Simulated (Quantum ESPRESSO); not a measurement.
# Habitual settings against a tight run: the (100) slab of Nb3Sb (cut from a parent of space group no. 223; 8 atoms in the cell)

Self-consistent single point.

```
CELL_PARAMETERS angstrom
      5.30247     0.00000     0.00000
      0.00000     5.30247     0.00000
      0.00000     0.00000    13.97690
ATOMIC_POSITIONS crystal
  Nb 0.00049 0.49504 0.35508
  Nb 0.98218 0.49337 0.54475
  Nb 0.75753 0.00948 0.45569
  Nb 0.24779 0.99622 0.45262
  Nb 0.49174 0.75455 0.64354
  Nb 0.51286 0.25066 0.64224
  Sb 0.01238 0.00482 0.64494
  Sb 0.49503 0.49587 0.45081
```

Level of theory: LDA (PZ), GBRV 1.5 ultrasoft (LDA) pseudopotentials (plane waves; Quantum ESPRESSO).

Base settings: ecutwfc = 40 Ry; ecutrho = 320 Ry; occupations = smearing; smearing = methfessel-paxton; degauss = 0.0073499 Ry; potentials = {Nb: nb_lda_v1.uspp.F.UPF, Sb: sb_lda_v1.4.uspp.F.UPF}; K_POINTS = automatic 3 3 1 0 0 0; conv_thr = 1e-10 Ry; mixing_beta = 0.5.

Tight run (finer mesh or higher cutoff; not a proven limit): ecutwfc: 40 Ry → 56 Ry; ecutrho: 320 Ry → 448 Ry; conv_thr: 1e-10 Ry → 7.3e-11 Ry; K_POINTS: automatic 3 3 1 0 0 0 → automatic 5 5 1 0 0 0. It gave Fermi level (on the code's own zero) 4.28 eV; pressure averaged over the cell with its vacuum -6.91 GPa; largest force (vector length) 2.997 eV/Å.

Quick runs, as changes from the base:
- A: the base itself
- B: ecutwfc: 40 Ry → 20 Ry; ecutrho: 320 Ry → 160 Ry; K_POINTS: automatic 3 3 1 0 0 0 → automatic 4 4 1 0 0 0
- C: ecutwfc: 40 Ry → 50 Ry; ecutrho: 320 Ry → 400 Ry; conv_thr: 1e-10 Ry → 7.3e-05 Ry; pseudopotentials: {Nb: nb_lda_v1.uspp.F.UPF, Sb: sb_lda_v1.4.uspp.F.UPF} → {Nb: Nb.pbe-spn-kjpaw_psl.0.3.0.UPF, Sb: sb_pbe_v1.4.uspp.F.UPF}; K_POINTS: automatic 3 3 1 0 0 0 → automatic 4 4 1 0 0 0; input_dft: default → pbesol [PBEsol]
- D: ecutwfc: 40 Ry → 24 Ry; ecutrho: 320 Ry → 192 Ry; conv_thr: 1e-10 Ry → 7.3e-06 Ry

Dashes: energy of C, another energy zero.

† marks runs with another functional, U, potentials or spin treatment: their distance from the tight run is not a convergence error alone.

The count of work is k-points × plane waves × bands × iterations; it is no time. Core times come from one kind of shared machine and are given to one figure; runs under 30 s give none.

The starting cell comes from a database of computed structures (which also holds hypothetical and non-ambient phases and stackings), without a prior relaxation at this level. The slab is cut from that crystal, and its faces are unrelaxed. Its atoms were displaced at random. Spin polarisation is off. The two faces of this cut differ, and no dipole correction was used. In the base run, forces exceed 1 eV/Å. Without a gap this mesh is coarse (it stands for a supercell whose shortest in-plane vector is 16 Å).

| run | energy less tight (meV/atom) | largest miss in a force vector (eV/Å) | count of work / tight | core time / tight (rough) |
|---|---|---|---|---|
| A | 8.7 | 0.397 | 0.22 | 0.4 |
| B | 4964.8 | 0.715 | 0.16 | 0.2 |
| C† | – | 0.633 | 0.36 | 0.5 |
| D | 1327.9 | 0.402 | 0.061 | 0.10 |

Among the runs at the tight run's level, the energy misses run from 8.7 to 4964.8 meV/atom. The force misses don't shrink steadily with the mesh: A and D (3 × 3) lie closer to the tight run (5 × 5) than B (4 × 4) does. The tight run's own forces may thus be unconverged by a similar amount, and this column doesn't rank the cutoffs.

Left out of this page: 2 runs of the series outside the window shown, repeating another row's setting, or not comparable.
